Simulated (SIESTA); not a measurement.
Worked example: relaxation of cell and atoms of Cs₃Bi (Fm-3m, 4 atoms in the cell) in SIESTA.

Computed with GGA PBEsol, numerical atomic orbitals DZP, PseudoDojo PBEsol standard norm-conserving potentials (rewritten from UPF to PSML) run with SIESTA 5.4.2.

The change in words: atoms on their sites; MeshCutoff: 350 Ry → 210 Ry; MD.TypeOfRun: default → Broyden; MD.Steps: default → 40; MD.MaxForceTol: default → 0.02 eV/Ang; MD.VariableCell: default → true; MD.MaxStressTol: default → 0.05 GPa. Reference geometry:
```xyz
4
Lattice="0.0000 4.6731 4.6731 4.6731 0.0000 4.6731 4.6731 4.6731 0.0000" Properties=species:S:1:pos:R:3 pbc="T T T"
Cs     2.3366     2.3366     2.3366
Cs     7.0097     7.0097     7.0097
Cs     4.6731     4.6731     4.7231
Bi     0.0000     0.0000     0.0000
```

Reference input (self-consistent single point, DFT, GGA PBEsol, numerical atomic orbitals DZP, PseudoDojo PBEsol standard norm-conserving potentials (rewritten from UPF to PSML)): XC.functional = GGA; XC.authors = PBEsol; potentials = PseudoDojo PBEsol standard; PAO.BasisSize = DZP; PAO.EnergyShift = 0.01 Ry; MeshCutoff = 350 Ry; kgrid.MonkhorstPack = 5 5 5; OccupationFunction = MP; OccupationMPOrder = 0; ElectronicTemperature = 0.272 eV; MaxSCFIterations = 150; SCF.Mixer.Method = Pulay. This run's input differs from it in these lines:

```diff
@@ -20,3 +20,3 @@
     13.246352745   13.246352745   13.246352745  1
-     8.830901830    8.830901830    8.925392479  1
+     8.830901830    8.830901830    8.830901830  1
      0.000000000    0.000000000    0.000000000  2
@@ -28,3 +28,3 @@
 PAO.EnergyShift              0.01 Ry
-MeshCutoff                   350 Ry
+MeshCutoff                   210 Ry
 %block kgrid.MonkhorstPack
@@ -44,2 +44,7 @@
 Diag.ParallelOverK           true
+MD.TypeOfRun                 Broyden
+MD.Steps                     40
+MD.MaxForceTol               0.02 eV/Ang
+MD.VariableCell              true
+MD.MaxStressTol              0.05 GPa
 WriteForces                  true
```

Output (repeated stretches shortened):

```
        iscf     Eharris(eV)        E_KS(eV)     FreeEng(eV)     dDmax    Ef(eV) dHmax(eV)
   scf:    1    -4115.957772    -4125.730527    -4125.730957  0.639703 -3.822570  4.392216
   scf:    2    -4128.298497    -4127.182836    -4127.190003  0.148708 -3.391530  2.342850
   scf:    3    -4127.770564    -4127.553042    -4127.561416  0.164494 -3.054477  1.100758
   scf:    4    -4127.622243    -4127.594025    -4127.602479  0.064758 -3.108844  0.307427
   scf:    5    -4127.600003    -4127.598426    -4127.606906  0.014384 -3.060786  0.024424
   scf:    6    -4127.598473    -4127.598452    -4127.606930  0.001224 -3.063178  0.002140
   scf:    7    -4127.598446    -4127.598450    -4127.606927  0.001037 -3.064948  0.007512
   scf:    8    -4127.598453    -4127.598453    -4127.606931  0.000431 -3.063726  0.001271
   scf:    9    -4127.598454    -4127.598454    -4127.606931  0.000066 -3.063970  0.000220
   scf:   10    -4127.598454    -4127.598454    -4127.606931  0.000006 -3.063955  0.000006
SCF Convergence by DM+H criterion
max |DM_out - DM_in|         :     0.0000058322
max |H_out - H_in|      (eV) :     0.0000056037
SCF cycle converged after 10 iterations

Using DM_out to compute the final energy and forces

siesta: E_KS(eV) =            -4127.5985

siesta: E_KS - E_eggbox =     -4127.5985

siesta: Atomic forces (eV/Ang):
     1   -0.000031   -0.000031   -0.000031
     2    0.000031    0.000031    0.000031
     3   -0.000000   -0.000000    0.000000
     4    0.000000   -0.000000   -0.000000
   Tot   -0.000000   -0.000000   -0.000000
   Max    0.000031
   Res    0.000022    sqrt( Sum f_i^2 / 3N )
   Max    0.000031    constrained

Stress tensor Voigt[x,y,z,yz,xz,xy] (kbar):      -16.71      -16.71      -16.71       -0.07       -0.07       -0.07
(Free)E + p*V (eV/cell)    -4125.4780
   [... lines left out ...]
siesta: Pressure (static):         16.71216893  kBar
siesta: Pressure (total):         16.71216893  kBar
No target stress found, assuming hydrostatic MD.TargetPressure.
Target stress (kBar)
outcell: Cell volume (Ang**3)        :    242.7406
        iscf     Eharris(eV)        E_KS(eV)     FreeEng(eV)     dDmax    Ef(eV) dHmax(eV)
siesta: Pressure (static):          0.15808232  kBar
siesta: Pressure (total):          0.15808232  kBar
outcell: Cell volume (Ang**3)        :    242.7406
siesta: FreeEng =     -4127.805086
   [... lines left out ...]
siesta:    -0.000099   -0.000010   -0.000010
siesta:    -0.000010   -0.000099   -0.000010
siesta:    -0.000010   -0.000010   -0.000099

siesta: Cell volume =        242.740597 Ang**3

siesta: Pressure (static):
siesta:                Solid            Molecule  Units
siesta:           0.00000107          0.00000113  Ry/Bohr**3
siesta:           0.00009867          0.00010403  eV/Ang**3
siesta:           0.15808232          0.16666787  kBar
```

The run converged. 

Summary of the result:
- Free energy E − TS = -4127.8051 eV
- Fermi level (on the code's own zero) = -2.96 eV
- Pressure = 0.02 GPa
- Final cell = a = 7.0039 Å, b = 7.0039 Å, c = 7.0039 Å, α = 59.96°, β = 59.96°, γ = 59.96°
- Final volume per atom = 60.69 Å³
- Relaxation steps = 11

The starting cell comes from a database of computed structures (which also holds hypothetical and non-ambient phases and stackings), without a prior relaxation at this level. Its lattice was rescaled by up to half a per cent. The cell grows from 204.1 to 242.7 Å³, far more than PBEsol itself should give: most of this growth is likely an artefact of the small DZP basis, so the final volume is no reliable PBEsol value for Cs₃Bi. The angles' departure from 60° is numerical noise, not a distortion of the cubic crystal.

Cost on one core of a shared machine: roughly 90 s.
